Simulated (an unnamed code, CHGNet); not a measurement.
## AuI (P4₂/ncm, No. 138): properties by level of theory

```csv
level (code),lattice parameter a (Å),lattice parameter c (Å)
CHGNet-r²SCAN,4.272,17.775
PBE-D3(BJ) (unnamed code),4.267,13.801
PBE-D4 (unnamed code),4.259,13.798
r²SCAN (unnamed code),(withheld),14.408
```

Q: Complete the blanks.

A: 
- r²SCAN (unnamed code), lattice parameter a (Å): 4.382

Caveats: the cell has another shape than the first-principles one, perhaps another minimum in the same group (CHGNet-r²SCAN). The unnamed code's density-functional and Hartree–Fock values are scalar-relativistic unless marked +SOC, with PAW data made under PBE.

Static lattice: no zero-point or thermal effects.
